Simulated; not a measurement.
KMgF3, response to strain

Start from KMgF3 in the cubic perovskite structure (space group Pm-3m, No. 221; a = 3.9913 Å). Axes: x, y, z lie along the cube axes.

Strains are applied to the cell and any free atomic positions relax; under biaxial strain the out-of-plane vector relaxes too.

Method: PBEsol, PAW, cutoff 420 eV, without spin-orbit coupling.

```csv
"biaxial strain, plane normal [111], relaxed out of plane (%)",band gap (eV)
-2.5,7.34
-2,7.30
-1.5,?
-1,7.21
-0.5,7.16
0,7.12
```

Task: Fit E_g = E₀ + Dε (ε in %) to the rows shown and predict the withheld row.

Result: Least squares on the printed values gives E₀ = 7.12 eV, D = -89.3 meV per % of strain (largest residual 0.00 eV); this predicts 7.25 eV, and the run gives 7.25 eV, in agreement.

No phonon test of stability was made.
